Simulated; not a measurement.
We consider antifluorite K2O, described by r²SCAN+rVV10 (plane waves, PAW).

Settings: plane-wave cutoff 560 eV, 10×10×10 k mesh, Fermi–Dirac smearing 0.01 eV, scalar-relativistic PAW data made under PBE.

Pressure at four volumes; x = ln(V/21.055 Å³). One pressure is withheld.

| V (Å³/atom) | x | P (GPa) |
|---|---|---|
| 19.791 | -0.0619 | 2.438 |
| 21.055 | 0.0000 | 0.002 |
| 21.897 | 0.0392 | -1.229 |
| 22.318 | 0.0583 | ? |

Pass a parabola P(x) through the three rows shown, estimate the bulk modulus and its pressure derivative near zero pressure, and predict the withheld pressure.

Slopes between the rows: (0.002 − (2.438))/(0.0000 − (-0.0619)) = -39.35 and (-1.229 − (0.002))/(0.0392 − (0.0000)) = -31.40 GPa. Their difference over the span 0.1011 is c = 7.95/0.1011 = 78.6 GPa, so P(x) = 2.438 + (-39.35)(x − (-0.0619)) + 78.6 (x − (-0.0619))(x − (0.0000)). At the middle row B = −dP/dx = −[-39.35 + 78.6 × 0.0619] = 34.5 GPa, and B′ = dB/dP = 2c/B = 4.6. At x = 0.0583 the parabola gives -1.741 GPa; the run gives -1.750 GPa. The Birch–Murnaghan fit to the energies at all volumes has B0 = 34.2 GPa and B′ = 4.5.
